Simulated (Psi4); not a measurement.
Psi4 1.11, HF/def2-svp, scf_type dfdirj+link: Cr(NH)2(Cl)(NMe2) (C[N](C)[Cr](=[NH])(=[NH])[Cl]), 15 atoms. The geometry is a generated start, not checked to be a minimum at this level.

```
Quantity                                          Value
-----------------------  ------------------------------
task                                             energy
method                                              scf
basis                                          def2-svp
memory                                            64 GB
scf_type                                    dfdirj+link
incfock                                            true
guess                    auto, which took SAD (default)
diis_max_vecs                              10 (default)
scf_initial_accelerator                 adiis (default)
e_convergence                           1e-06 (default)
d_convergence                           1e-06 (default)
basis functions                                     159
```

Hardware: AMD EPYC (Zen 5), 96 cores on 1 socket, no SMT, 12 L3 cache groups; 94 cores' worth of CPU time may be used.

Run on 32 threads, it takes 6.8 s from launch to exit:

```bash
OMP_NUM_THREADS=32 psi4 -n 32 -o stdout input.dat
```

From its output:

```
  Memory set to  59.605 GiB by Python driver.
                       32 Threads,  61035 MiB Core
  Running in c1 symmetry.
  SCF Algorithm Type is DFDIRJ+LINK.
  Guess Type is SAD.
    Number of basis functions: 159
  ==> CompositeJK: Mix-and-Match J+K Algorithm Combos <==
    Memory [MiB]:            45776
    Incremental Fock:          Yes
    Screening Type:           CSAM
  ==> LinK: Linear Exchange K <==
...
Wall Time:        6.63 seconds

                                                       Time (seconds)
Module                                       User      System        Wall        Calls
CompositeJK: Setup                  :      2.683u      0.250s      0.159w      1 calls
CompositeJK: ERI Computers          :      0.067u      0.050s      0.080w      1 calls
Libint2ERI::Libint2ERI              :      0.667u      0.033s      0.047w     34 calls
HF: Guess                           :     32.183u      4.000s      0.929w      1 calls
SAD Guess                           :     32.133u      4.000s      0.929w      1 calls
HF: Form G                          :    238.817u      1.933s      4.513w     31 calls
JK: JK                              :    238.733u      1.933s      4.511w     31 calls
CompositeJK: DF-DirJ                :     40.517u      0.283s      0.763w     31 calls
ERI1                                :     16.650u      0.117s      0.316w     31 calls
Metric                              :      5.383u      0.017s      0.101w     31 calls
ERI2                                :     17.533u      0.150s      0.330w     31 calls
CompositeJK: LinK                   :    197.433u      1.650s      3.732w     31 calls
HF: DIIS                            :     10.550u      0.267s      0.201w     30 calls
HF: Form C                          :      4.667u      0.067s      0.089w     30 calls
```

Times are wall-clock medians of two to five runs, from launch to exit, with nothing else on the machine. Processes are pinned to neighbouring cores unless said otherwise. The build: conda-forge: OpenMP (LLVM), MKL, Libint2; another build can shift the numbers. Scratch files lie in a memory file system.

Problem. Read the timing block: which change would cut the largest part, on the same cores and with the result kept within 1.0 meV/atom in energy?

Solution. The largest part is J and K builds (JK), 66 % of the time from launch to exit. Its largest timers: CompositeJK: LinK 3.7 s, CompositeJK: DF-DirJ 0.76 s. One change that relieves it (others may too): going from scf_type = dfdirj+link, incfock = true to scf_type = disk_df, incfock = not set, one of the fastest among the values tried that keep the result: 6.8 s to 3.0 s (2.3× as fast). The largest move is in J and K builds (JK): 4.5 s to 0.57 s. What the program resolved moves too: JK builder from CompositeJK and LinK to DiskDFJK. These two results differ by: energy 0.62 meV/atom. Others tried: scf_type = df (default), incfock = not set (3.1 s); scf_type = mem_df, incfock = not set (3.1 s); scf_type = direct, incfock = true, df_scf_guess = true (default) (3.7 s); scf_type = direct, incfock = false (default), df_scf_guess = true (default) (3.7 s); scf_type = direct, incfock = false (default), df_scf_guess = false (6.0 s); scf_type = dfdirj+link, incfock = false (default) (7.1 s); scf_type = pk, incfock = not set (7.6 s); scf_type = dfdirj+snlink, incfock = false (default) (18 s). Launch, exit and the like take 0.93 s of the 3.0 s.
